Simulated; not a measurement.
Functionals compared on CH3 on the 1x1 (100) surface of fcc Cu, one in a 2x2 cell, started at the site 'top Cu', in the program (plane waves, PAW). The structure was relaxed with PBE; the other rows are single points on it, each with its references at the same level. Cutoff 420 eV (500 eV for r2SCAN).

Model: 20-atom slab, 5.3 Å thick at the start under the adsorbate (thin: gaps and levels are the slab's own), 6x6x1 mesh, Fermi-Dirac 0.1 eV, dipole correction, 8 atoms held, the rest relaxed; held to the start's symmetry, so lower structures may exist; spin-polarised, no spin-orbit, no U, no dispersion correction. The starting moment vanished. At the end it is bonded to 2 Cu. In PBE it is, or lies within 0.03 eV of, the lowest of the starts that converged. These notes are the PBE run's. r2SCAN: The program's check for a lower electronic state was not made. Adsorption energies are against CH4(g) − ½ H2(g). A negative adsorption energy means that the adsorbate is more stable on the surface than in its reference.

| functional | adsorption energy (eV) | work function of the top face (eV) | change of the work function (eV) | magnetic moment of the cell (μB) | rough cost of the single point |
|---|---|---|---|---|---|
| PBE | 1.00 | 4.01 | -0.54 | 0.00 | – |
| RPBE | 1.22 | 3.90 | -0.47 | 0.00 | around 8 core-minutes (rough) |
| r2SCAN | 0.82 | 4.02 | -0.52 | 0.00 | around 18 core-minutes (rough) |

The program is a code for electronic structure.
